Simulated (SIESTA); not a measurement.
## Short convergence ladders for Sn (Imma, 2 atoms in the cell)

```yaml
crystal:
  lattice:
    - [-2.92374, 2.92374, 1.59477]
    - [2.92374, -2.92374, 1.59477]
    - [2.92374, 2.92374, -1.59477]
  atoms:
    - { symbol: Sn, position: [0.26568, 0.76568, 0.50000] }
    - { symbol: Sn, position: [0.00000, 0.00000, 0.00000] }
```

Base method: GGA PBE, numerical atomic orbitals DZP, PseudoDojo PBE standard norm-conserving potentials (rewritten from UPF to PSML) run with SIESTA 5.4.2.

Base settings: XC.functional = GGA; XC.authors = PBE; potentials = PseudoDojo PBE standard; PAO.BasisSize = DZP; PAO.EnergyShift = 0.01 Ry; MeshCutoff = 400 Ry; kgrid.MonkhorstPack = 6 6 6; OccupationFunction = MP; OccupationMPOrder = 0; ElectronicTemperature = 1160.45 K.

**The k-point mesh at a smearing width of 0.02 eV**

In this ladder: ElectronicTemperature = 232.09 K.

Only quantities that move along the ladder and can be compared are tabulated.

```tsv
kgrid.MonkhorstPack	free energy less the last step's (meV/atom)	pressure (GPa)	largest difference of a force vector from the last step's (eV/Å)
4 4 4	44.22	2.52	0.009
5 5 5	3.89	3.24	0.008
6 6 6	7.74	2.64	0.001
7 7 7	-13.65	2.59	0.040
9 9 9	4.27	2.76	0.007
13 13 13	-1.43	2.69	0.003
19 19 19	0.36	2.70	0.006
23 23 23	0.00	2.73	0.000
```

Coarsest kgrid.MonkhorstPack that holds the pressure within 0.1 GPa of the last step, with all finer ones: 9 9 9; the step before is off by 0.14 GPa.

Coarsest kgrid.MonkhorstPack that holds the free energy within 1 meV/atom of the last step, with all finer ones: 19 19 19; the step before is off by 1.4 meV/atom.

Coarsest kgrid.MonkhorstPack that holds the forces within 0.02 eV/Å of the last step, with all finer ones: 9 9 9; the step before is off by 0.040 eV/Å.

**The width of Fermi-Dirac smearing**

In this ladder: kgrid.MonkhorstPack = 10 10 10; OccupationFunction = FD; OccupationMPOrder = default.

Narrow widths need finer meshes than wide ones, so the last steps can hold mesh noise.

Only quantities that move along the ladder and can be compared are tabulated; pressure and forces are left out, as mesh noise rules them at narrow widths.

| ElectronicTemperature | free energy less the last step's (meV/atom) |
|---|---|
| 11604.5 K | -825.23 |
| 5802.26 K | -195.86 |
| 3481.36 K | -63.68 |
| 2320.9 K | -23.45 |
| 1160.45 K | 0.00 |

Widest ElectronicTemperature that holds the free energy within 5 meV/atom: not settled: the last two steps still differ by 23 meV/atom, over half the tolerance, so the ladder does not show it.

**The SCF threshold**

In this ladder: SCF.DM.Tolerance = default; SCF.DM.Converge = false; SCF.H.Converge = false; SCF.FreeE.Converge = true.

The mesh stays at the base's, so the ladder's end is converged at best in this setting alone.

Only quantities that move along the ladder and can be compared are tabulated.

```tsv
SCF.FreeE.Tolerance	free energy less the last step's (meV/atom)	pressure (GPa)	largest difference of a force vector from the last step's (eV/Å)
1.0E-01 eV	86.97	1.35	0.020
1.0E-02 eV	0.02	2.74	0.000
1.0E-03 eV	0.02	2.74	0.000
1.0E-05 eV	0.00	2.71	0.000
1.0E-07 eV	0.00	2.71	0.000
1.0E-10 eV	0.00	2.71	0.000
1.0E-12 eV	0.00	2.71	0.000
```

Coarsest SCF.FreeE.Tolerance that holds the forces within 0.01 eV/Å of the last step, with all finer ones: 1.0E-02 eV; the step before is off by 0.020 eV/Å.

Coarsest SCF.FreeE.Tolerance that holds the free energy within 1 meV/atom of the last step, with all finer ones: 1.0E-02 eV; the step before is off by 87 meV/atom.

Coarsest SCF.FreeE.Tolerance that holds the pressure within 0.2 GPa of the last step, with all finer ones: 1.0E-02 eV; the step before is off by 1.4 GPa.

On the base run: the starting cell has typed, rounded lattice constants, without a prior relaxation at this level. Its lattice was rescaled by up to half a per cent. One atom was moved a little off its site on purpose. Values carry the incompleteness of an atom-centred basis.

Left out of this page: 2 runs of the series outside the window shown, repeating another row's setting, or not comparable.
